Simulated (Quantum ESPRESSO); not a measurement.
# Variants of one calculation on CoO (Fm-3m, 4 atoms in the cell)

```
CoO
1.0
    4.17054     2.08527     2.08527
    2.08527     4.17054     2.08527
    2.08527     2.08527     4.17054
Co O
2 2
Direct
  0.00000   0.00000   0.00000
  0.50000   0.50000   0.50000
  0.25000   0.25000   0.25000
  0.75000   0.75000   0.75000
```
Moments meant for the start (each program seeds them in its own way; μB, in the order of the atoms Co Co O O): 3.0 -3.0 0.0 0.0.

Base run A: PBEsol+U, PSlibrary PAW (PBE) pseudopotentials (Quantum ESPRESSO), self-consistent single point.

Its settings: ecutwfc = 55 Ry; ecutrho = 330 Ry; occupations = smearing; smearing = gauss; degauss = 0.000734986 Ry; nspin = 2; input_dft = pbesol; K_POINTS = automatic 7 7 7 0 0 0; HUBBARD = atomic; U Co1-3d 3.32; U Co2-3d 3.32 eV; conv_thr = 1e-10 Ry; mixing_beta = 0.5.

The starting cell has typed, rounded lattice constants, without a prior relaxation at this level. Its lattice was rescaled by a random factor within 2.5 % of one. The magnetic order is the one reached from the typed start; others were not searched systematically. With U several self-consistent states can exist. Run A, with the symmetry of the undistorted cell kept, ends in a metallic state with partly filled levels at the Fermi energy, whereas real CoO is an insulator, so the responses to smearing and U are those of this metallic state.

ΔF is the free energy per atom less that of run A. A dash stands where there is no value to compare (another energy zero or no entropy term, no result, no spin, no clean gap, or a mesh too coarse for one). Total energies depend on the potentials, the functional and any Hubbard or dispersion term, so they are compared only between runs that share all of them.

Runs:
- B: ecutwfc: 55 Ry → 22 Ry; ecutrho: 330 Ry → 132 Ry
- C: nbnd: default → 16
- D: HUBBARD: atomic; U Co1-3d 3.32; U Co2-3d 3.32 eV → atomic; U Co1-3d 5; U Co2-3d 5 eV
- E: degauss: 0.000734986 Ry → 0.036749 Ry
- F: vdw_corr: default → grimme-d3; dftd3_version: default → 4; dftd3_threebody: default → false [PBEsol-D3(BJ)+U]
- G: smearing: gauss → mp; degauss: 0.000734986 Ry → 0.0147 Ry
- H: ecutrho: 330 Ry → 165 Ry
- I: mixing_mode: default → local-TF
- J: tot_magnetization: default → 0
- K: startingwfc: default → random

```tsv
run	ΔF (meV/atom)	pressure (GPa)	Hubbard energy (eV/atom)
A	0.00	2.21	0.834
B	5094.8	-335.74	1.128
C	0.00	2.21	0.834
D	–	5.17	1.177
E	-89.7	3.64	0.833
F	–	-1.34	0.834
G	0.43	2.37	0.834
H	-0.25	2.24	0.834
I	0.00	2.21	0.834
J	0.00	2.21	0.834
K	0.00	2.21	0.834
```

Run B against A: The free energy rises by 5.09 eV/atom and the pressure goes from 2.21 to -335.7 GPa. Both are artefacts of a cutoff far too low for these potentials.

Run F against A: The pressure goes from 2.21 to -1.34 GPa.
